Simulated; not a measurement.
## A computed series for hypothetical P6_3mc GeSe: pressure series

Take GeSe (space group P6_3mc, No. 186; a = 4.7112 Å, c = 5.6929 Å; a hypothetical phase, not in the database extracts checked) as the base.

Cell and atoms are relaxed at each pressure.

The values are results of Kohn–Sham DFT with the PBEsol functional, run with PAW and 420 eV plane waves, no SOC, not measurements.

Notes on the quantities. enthalpy: H = E + PV relative to the base's energy.

```csv
variant,band gap,density,enthalpy
base,0.57 eV,4.60 g/cm³,–
pressure −2 GPa,0.86 eV,4.34 g/cm³,-0.35 eV/atom
pressure −1 GPa,0.70 eV,4.48 g/cm³,-0.17 eV/atom
pressure 0.9 GPa,0.41 eV,4.71 g/cm³,+0.15 eV/atom
pressure 2.1 GPa,0.25 eV,4.84 g/cm³,+0.35 eV/atom
pressure 4.5 GPa,zero,5.06 g/cm³,+0.73 eV/atom
pressure 9 GPa,zero,5.40 g/cm³,+1.41 eV/atom
pressure 15 GPa,zero,5.80 g/cm³,+2.25 eV/atom
pressure 22.5 GPa,zero,6.25 g/cm³,+3.23 eV/atom
pressure 30 GPa,zero,6.65 g/cm³,+4.14 eV/atom
```

The mesh was chosen for an insulator and is coarse for the gapless case. Load acts through the strain it causes; cell and atoms are relaxed under it. Stability against distortions was not tested. No other phases were tried under pressure. The final runs are not spin-polarised. Under pressure the Ge and Se layers move towards common planes. They are still buckled at 4.5 GPa and flat from 9 GPa on, where the symmetry is P6_3/mmc (No. 194) instead of P6_3mc. The zero or small gap of GeSe under pressure 2.1 GPa, GeSe under pressure 4.5 GPa and GeSe under pressure 9 GPa can change with the level of theory.
